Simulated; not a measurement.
## Response to strain in MoTe2

Consider MoTe2 (space group P6_3/mmc, No. 194; layered, stacked along the Cartesian z axis).

```
CELL_PARAMETERS angstrom
      3.49664     0.00000     0.00000
     -1.74832     3.02818     0.00000
      0.00000     0.00000    13.69594
ATOMIC_POSITIONS crystal
  Te 0.66667 0.33333 0.38268
  Te 0.33333 0.66667 0.88268
  Te 0.33333 0.66667 0.61732
  Te 0.66667 0.33333 0.11732
  Mo 0.66667 0.33333 0.75000
  Mo 0.33333 0.66667 0.25000
```

Cartesian axes are those of the cell as printed.

Strains are applied to the cell and any free atomic positions relax.

All numbers come from PBE-D3(BJ), PAW, 420 eV (without spin-orbit coupling).

Notes on the quantities. energy relative to the base: free energy F.

```json
[
 {"change": "base", "electron mass": "–", "gap character": "–", "band gap": "0.60 eV", "smallest direct gap": "1.03 eV", "energy relative to the base": "0 meV/atom"},
 {"change": "uniaxial strain ε_xx = −3.00 %", "electron mass": "0.63 mₑ along y, 0.39 mₑ across (off the special points)", "gap character": "indirect, Y → Σ₀–Γ (38 % along)", "band gap": "0.38 eV", "smallest direct gap": "0.89 eV", "energy relative to the base": "+10 meV/atom"},
 {"change": "uniaxial strain ε_xx = −2.40 %", "electron mass": "0.64 mₑ along y, 0.40 mₑ across (off the special points)", "gap character": "indirect, Y → Σ₀–Γ (38 % along)", "band gap": "0.48 eV", "smallest direct gap": "0.92 eV", "energy relative to the base": "+6.3 meV/atom"},
 {"change": "uniaxial strain ε_xx = −1.80 %", "electron mass": "0.33 mₑ along x, 0.61 mₑ along y, 0.39 mₑ along z (off the special points)", "gap character": "indirect, Σ₀–Γ (81 % along) → Σ₀–Γ (44 % along)", "band gap": "0.56 eV", "smallest direct gap": "0.95 eV", "energy relative to the base": "+3.5 meV/atom"},
 {"change": "uniaxial strain ε_xx = −1.20 %", "electron mass": "0.34 mₑ along x, 0.62 mₑ along y, 0.40 mₑ along z (off the special points)", "gap character": "indirect, Σ₀–Γ (81 % along) → Σ₀–Γ (44 % along)", "band gap": "0.58 eV", "smallest direct gap": "0.98 eV", "energy relative to the base": "+1.5 meV/atom"},
 {"change": "uniaxial strain ε_xx = −0.60 %", "electron mass": "0.34 mₑ along x, 0.63 mₑ along y, 0.41 mₑ along z (off the special points)", "gap character": "indirect, Σ₀–Γ (81 % along) → Σ₀–Γ (44 % along)", "band gap": "0.60 eV", "smallest direct gap": "1.00 eV", "energy relative to the base": "+0.4 meV/atom"}
]
```

With Te present, leaving out spin-orbit coupling can change the band edges. Effective masses come from finite differences of ±0.01 Å⁻¹. Stability against distortions was not tested. The program warned that a D3 coordination switch lies within reach, so dispersion energies are less smooth here. k-point labels follow each cell's own Brillouin zone.
